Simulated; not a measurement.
## Short convergence ladders for LiGaO2 (R-3m, 4 atoms in the cell)

```xyz
4
Lattice="1.4826 0.8560 4.9091 -1.4826 0.8560 4.9091 0.0000 -1.7119 4.9091" Properties=species:S:1:pos:R:3 pbc="T T T"
Li     0.0000     0.0000     0.0000
Ga     0.0000     0.0000     7.3637
O      0.0000     0.0000    11.1711
O      0.0000     0.0000     3.5563
```

Base method: LDA (PW92), default PAW files made with PBE (plane waves).

Base settings: basis.ecutwfc = 30.9 Ry; kpoints.mp_grid.grid = 10 10 10; hamiltonian.xc = lda; hamiltonian.pseudopotentials = {kind: paw} (the program's default PAW files); scf.occupations.method = fixed.

The count of work is k-points × plane waves × bands × iterations; it is no time. Core times come from one kind of shared machine, to one figure; runs under 30 s give none.

**Zone-centre phonons against the cutoff**

In this ladder: phonons.method = dfpt; phonons.dielectric = true; phonons.rigid_motions = translations.

The mesh stays at the base's, so the ladder's end is converged at best in this setting alone.

Frequencies are those of the unrelaxed cell, without the LO-TO term of polar crystals.

Only quantities that move along the ladder and can be compared are tabulated.

```tsv
basis.ecutwfc	highest zone-centre frequency (cm⁻¹)	lowest optical frequency (cm⁻¹)	core time / last (rough)
15.4 Ry	626.4	153.6	0.7
21.7 Ry	518.2	155.3	0.9
30.9 Ry	525.6	142.2	0.8
37.1 Ry	525.0	141.3	1
```

Coarsest basis.ecutwfc that holds the lowest optical frequency within 5 cm⁻¹ of the last step, with all finer ones: 30.9 Ry; the step before is off by 14 cm⁻¹.

Coarsest basis.ecutwfc that holds the highest zone-centre frequency within 10 cm⁻¹ of the last step, with all finer ones: 21.7 Ry; the step before is off by 100 cm⁻¹.

**The size of the supercell around a displaced atom**

On LiGaO₂ (R-3m, 4 atoms in the cell), and larger cells.

In this ladder: scf.occupations.method = fermi_dirac; scf.occupations.width = 0.0037 Ry.

Steps: 1 x 1 x 1 supercell, one Ga atom moved by 0.02 angstrom along z; 2 x 2 x 1 supercell, one Ga atom moved by 0.02 angstrom along z; and so on, with the mesh thinned in proportion.

Only quantities that move along the ladder and can be compared are tabulated.

```tsv
atoms	largest change of a force by the displacement (eV/Å)	count of work / last
4	0.4241	0.079
16	0.2203	1.0
32	0.2356	1.0
```

Smallest size that holds the largest change of a force by the displacement within 0.005 eV/Å: not settled: the last two steps still differ by 0.015 eV/Å, over half the tolerance, so the ladder does not show it.

On the base run: the starting cell comes from a database of computed structures (which also holds hypothetical and non-ambient phases and stackings), without a prior relaxation at this level. Its lattice was rescaled by up to half a per cent. In the base run, with a pressure of about -14 GPa the cell is away from its equilibrium volume at this level.

Left out of this page: 1 run of the series outside the window shown, repeating another row's setting, or not comparable.

Keys are those of the program.
